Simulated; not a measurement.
Consider CuAu (space group P4/mmm, No. 123; a = 2.8694 Å, c = 3.6452 Å; relaxed with 0.1 eV smearing). Axes: x, y, z lie along a, b, c of the conventional cell.

Structures relaxed with plane-wave PAW DFT at the PBE level (unnamed code 420 eV), no spin-orbit coupling.

Base:

Simulated powder pattern, Cu Kα1, λ = 1.54056 Å (kinematic, ideal powder, no thermal factors, no anomalous dispersion; the 14 strongest lines at most, above 2 %, up to 2θ = 90°):

```tsv
2θ (°)	I/Imax (%)	hkl
24.40	20	(001)
31.14	22	(100)
39.95	100	(101)
44.62	37	(110)
50.00	13	(002)
51.51	12	(111)
60.09	7.6	(102)
64.94	12	(200)
69.24	20	(112)
70.48	4.9	(201)
73.78	4.4	(210)
79.04	27	(211)
86.20	11	(202)
87.01	11	(103)
```

It is then changed as follows: uniaxial strain ε_xx = +1.00 %, all other strain components held at zero, atoms relaxed at fixed cell.

After the change:

Simulated powder pattern, Cu Kα1, λ = 1.54056 Å (kinematic, ideal powder, no thermal factors, no anomalous dispersion; the 14 strongest lines at most, above 2 %, up to 2θ = 90°):

| 2θ (°) | d (Å) | I/Imax (%) | hkl |
|---|---|---|---|
| 24.40 | 3.645 | 40 | (001) |
| 30.83 | 2.898 | 23 | (100) |
| 31.14 | 2.869 | 22 | (010) |
| 39.70 | 2.269 | 100 | (101) |
| 39.95 | 2.255 | 98 | (011) |
| 44.39 | 2.039 | 73 | (110) |
| 50.00 | 1.823 | 26 | (002) |
| 51.30 | 1.780 | 23 | (111) |
| 64.22 | 1.449 | 12 | (200) |
| 64.94 | 1.435 | 12 | (020) |
| 69.06 | 1.359 | 39 | (112) |
| 78.38 | 1.219 | 27 | (211) |
| 78.88 | 1.213 | 27 | (121) |
| 85.55 | 1.134 | 11 | (202) |

The indices refer to the base's conventional cell; one index is shown for lines that coincide. The space group is now Pmmm (No. 47).

Stability against distortions was not tested. All final runs are without spin polarisation.
